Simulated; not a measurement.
**Zn, pressure series**

The parent structure is Zn in the hcp (Mg type) structure (space group P6_3/mmc, No. 194; a = 2.6358 Å, c = 4.6573 Å).

Cell and atoms are relaxed at each pressure.

The values are results of PBEsol, scalar-relativistic without spin-orbit coupling, not measurements.

```json
[
 {"variant": "base", "density": "7.75 g/cm³", "c/a ratio": "1.767"},
 {"variant": "pressure −2 GPa", "density": "7.56 g/cm³", "c/a ratio": "1.790"},
 {"variant": "pressure −1 GPa", "density": "7.66 g/cm³", "c/a ratio": "1.775"},
 {"variant": "pressure 0.3 GPa", "density": "7.78 g/cm³", "c/a ratio": "1.765"},
 {"variant": "pressure 0.7 GPa", "density": "7.81 g/cm³", "c/a ratio": "1.763"},
 {"variant": "pressure 1.5 GPa", "density": "7.88 g/cm³", "c/a ratio": "1.758"},
 {"variant": "pressure 3 GPa", "density": "8.00 g/cm³", "c/a ratio": "1.750"},
 {"variant": "pressure 5 GPa", "density": "8.14 g/cm³", "c/a ratio": "1.741"},
 {"variant": "pressure 7.5 GPa", "density": "8.31 g/cm³", "c/a ratio": "1.733"},
 {"variant": "pressure 10 GPa", "density": "8.47 g/cm³", "c/a ratio": "1.726"}
]
```

Load acts through the strain it causes; cell and atoms are relaxed under it. Whether these cells are dynamically stable was not tested. No other phases were tried under pressure.
